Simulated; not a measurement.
Take SnO (space group P4/nmm, No. 129; a = 3.769 Å, c = 4.557 Å; layered, stacked along the Cartesian z axis; relaxed with 0.1 eV smearing) as the base. Axes: x, y, z lie along a, b, c of the conventional cell.

All numbers come from an electronic-structure code, PBEsol-D3(BJ), PAW, cutoff 420 eV, spin-orbit coupling left out.

For the base:

The band gap is zero.

It is then changed as follows: biaxial strain +3.00 %, plane normal [001], relaxed out of plane (Cartesian); in-plane vectors clamped, the third vector and the atoms free.

**Question.** What does the calculation give for the band gap and ratio −ε⊥/ε∥ after the change?

**Answer.** The band gap stays zero; the ratio −ε⊥/ε∥ comes out as 0.72.

Stability against distortions was not tested. The final runs are not spin-polarised. Gaps under 0.05 eV are given as zero. Real unstrained SnO is a semiconductor; its zero gap here is a miss of this level of theory.
